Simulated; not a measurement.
The parent structure is a 16-atom supercell of MgS in the rock salt structure (space group Fm-3m, No. 225; a = 5.1820 Å) at its relaxed geometry.

Method: PBEsol, scalar-relativistic without spin-orbit coupling.

For the base:

The pressure is 0.0 GPa.

It is then changed as follows: one S atom is added midway between two neighbouring S atoms, starting 1.83 Å from the nearest host atom, atoms relaxed at fixed cell, starting from a slightly rattled geometry.

### Question
What happens to the final site of the added atom?

### Answer
The final site of the added atom amounts to 2 S at 2.04–2.64 Å and 4 Mg at 2.27–2.61 Å.

### Question
What does the calculation give for the largest displacement of a host atom from its site in the perfect cell after the change?

### Answer
The largest displacement of a host atom from its site in the perfect cell is 1.02 Å.

### Question
What does the calculation give for the pressure after the change?

### Answer
The pressure goes from zero to 9.0 GPa.

In so small a cell the defect repeats every few ångströms: this is an ordered compound, not a dilute defect. Starting moments died away, wholly or in part, for S interstitial (started 1.83 Å from the nearest host atom); another magnetic solution may exist. The defect cell is spin-polarised and ends with 0.0 μB.
